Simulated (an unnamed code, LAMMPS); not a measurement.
Random Si-Ge alloy, 4x4x4 cubic cells, lattice parameter by Vegard's rule

Cell 22.99 × 22.99 × 22.99 Å, Si24Ge488, 512 atoms. Prepared with Tersoff's 1989 multicomponent potential (SiCGe.tersoff) (LAMMPS): minimisation of the atoms' positions in this fixed cell, which is stretched for the potential (pressure -3.6 GPa). 

That structure was relaxed on in the same cell with PBE, support functions at accuracy medium on the grid of 370 eV (unnamed code). Basis: localised support functions (accuracy medium) on a full density matrix. k-points: zone centre alone; occupations: Fermi-Dirac, 0.020 eV; spin polarisation not allowed. Spin-orbit coupling is left out.

Task: What does DFT change in the classical structure?

Result: The energy falls by 0.1 meV an atom over 2 steps; atoms move by 0.008 Å root mean square, 0.02 Å at most.
| quantity | classical minimum | after DFT steps |
|---|---|---|
| 4-fold atoms (%) | 100.0 | 100.0 |
| spread of bond angles (°) | 0.4 | 0.5 |
